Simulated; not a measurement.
## Stacking variants in WS2

Consider WS₂ in the 2H-MoS2 type structure (space group P6_3/mmc, No. 194; a = 3.1700 Å, c = 12.4918 Å; layered, stacked along the Cartesian z axis).

Each stacking is fully relaxed; shifts [u, v] are in units of the layer's in-plane vectors (at 120° in hexagonal layers), while a₁, a₂ are such vectors taken at 60°.

The values are results of r2SCAN+rVV10 (plane waves to 500 eV, PAW, without spin-orbit coupling), not measurements.

Candidates:
(a) two layers a cell, second turned by 180° and shifted by (a₁+a₂)/3, start P6_3/mmc (S directly over S across the gap, unlike in 2H)
(b) two layers a cell, second shifted by (a₁+a₂)/3, start P-6m2
(c) one layer a cell, next layer shifted by [0, 0], start P-6m2

Base values:

| Item | Result |
|---|---|
| Volume per atom | 18.12 Å³ |

Order them by volume per atom, highest first.

(c) one layer a cell, next layer shifted by [0, 0], start P-6m2 (19.80 Å³), (a) two layers a cell, second turned by 180° and shifted by (a₁+a₂)/3, start P6_3/mmc (19.72 Å³), (b) two layers a cell, second shifted by (a₁+a₂)/3, start P-6m2 (18.12 Å³)

No symmetry-breaking start was tried, so stability is untested.

The program is a code for electronic structure.
